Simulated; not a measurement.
```xyz
32
Lattice="3.2893 0.0000 0.0000 0.0000 4.6506 0.0000 0.0000 0.0000 26.5955" Properties=species:S:1:pos:R:3 pbc="T T T"
Cd     0.0000     0.0000    -0.1396
O      0.0000     2.3253    -0.2068
Cd     1.6447     2.3253     1.8705
O      1.6447     0.0000     1.9377
Hf     0.0000     0.0000     3.4785
C      0.0000     2.3253     3.5510
Hf     1.6447     2.3253     5.1168
C      1.6447     0.0000     5.0727
Hf     0.0000     0.0000     6.7777
C      0.0000     2.3253     6.7687
Hf     1.6447     2.3253     8.4147
C      1.6447     0.0000     8.3976
Hf     0.0000     0.0000    10.0609
C      0.0000     2.3253    10.0536
Hf     1.6447     2.3253    11.7002
C      1.6447     0.0000    11.6939
Hf     0.0000     0.0000    13.3435
C      0.0000     2.3253    13.3423
Hf     1.6447     2.3253    14.9830
C      1.6447     0.0000    14.9842
Hf     0.0000     0.0000    16.6263
C      0.0000     2.3253    16.6326
Hf     1.6447     2.3253    18.2656
C      1.6447     0.0000    18.2729
Hf     0.0000     0.0000    19.9118
C      0.0000     2.3253    19.9289
Hf     1.6447     2.3253    21.5487
C      1.6447     0.0000    21.5578
Hf     0.0000     0.0000    23.2097
C      0.0000     2.3253    23.2538
Hf     1.6447     2.3253    24.8480
C      1.6447     0.0000    24.7755
```

These are PBE (plane waves to 420 eV, PAW) values and carry that method's errors. No spin–orbit coupling. Its k-point mesh 11×8×2, Fermi–Dirac width 0.05 eV.

Task: This cell holds two materials in layers. Name them, and give its main results.

Result: A (110) superlattice of 2 layers of CdO and 14 of HfC (both in the rock salt type), in-plane lattice that of HfC; the cell holds Cd2O2Hf14C14.
The strain of bulk CdO held on this lattice, in plane and along the normal comes out as -2.43 and -2.46 %, then +2.70 %.
